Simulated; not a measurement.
Base system: AlSb in the zinc blende structure (space group F-43m, No. 216; a = 6.157 Å). Axes: x, y, z lie along the cube axes.

The values are results of an electronic-structure code, PBEsol, PAW, cutoff 420 eV, no spin-orbit coupling, not measurements.

Strains are applied to the cell and any free atomic positions relax; under biaxial strain the out-of-plane vector relaxes too.

One change was made to it. Results:

| quantity | base | after |
|---|---|---|
| energy relative to the base (free energy F) | 0 meV/atom | +9.7 meV/atom |
| pressure (mean of the normal stresses, compression positive) | 0.01 GPa | 1.46 GPa |
| volume per atom | 29.18 Å³ | 28.42 Å³ |

Which of these changes matches the shifts?
A) isotropic strain +0.54 %
B) biaxial strain −2.44 %, plane normal [110], relaxed out of plane
C) biaxial strain −2.50 %, plane normal [001], relaxed out of plane

C, biaxial strain −2.50 %, plane normal [001], relaxed out of plane. For comparison, the energy relative to the base in the other runs: isotropic strain +0.54 % gives +1.2 meV/atom; biaxial strain −2.44 %, plane normal [110], relaxed out of plane gives +12 meV/atom.

Stability against distortions was not tested.
